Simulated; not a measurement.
**Ta2O5 (I4/mmm, No. 139, 7 atoms in the cell; start mp-1218001)**

All values below come from LDA (plane waves, PAW).

Numerical settings: plane-wave cutoff 520 eV, 10×10×10 k mesh, Fermi–Dirac smearing 0.01 eV, scalar-relativistic PAW data made under PBE.

Cell (relaxed at this level):

```cif
data_O10Ta4
_chemical_formula_sum 'Ta4 O10'
_space_group_name_H-M_alt 'I4/mmm'
_space_group_IT_number 139
_space_group_name_Hall '-I 4 2'
_cell_length_a 5.20394
_cell_length_b 5.20394
_cell_length_c 9.54078
_cell_angle_alpha 90.000
_cell_angle_beta 90.000
_cell_angle_gamma 90.000
loop_
_atom_site_label
_atom_site_type_symbol
_atom_site_symmetry_multiplicity
_atom_site_Wyckoff_symbol
_atom_site_fract_x
_atom_site_fract_y
_atom_site_fract_z
_atom_site_occupancy
Ta1 Ta 4 e 0.00000 0.00000 0.19626 1
O1 O 2 a 0.00000 0.00000 0.00000 1
O2 O 8 f 0.25000 0.25000 0.25000 1
```
(The calculation used a cell of 7 atoms; values per cell refer to that cell.)

For Ta2O5 (I4/mmm, No. 139, 7 atoms in the cell; start mp-1218001), the band gap comes out as 1.59 eV.

Spin–orbit coupling is not included.

The result took about 24 core-seconds (a rough figure).

A start named mp-… is a Materials Project structure, which need not be a measured phase.
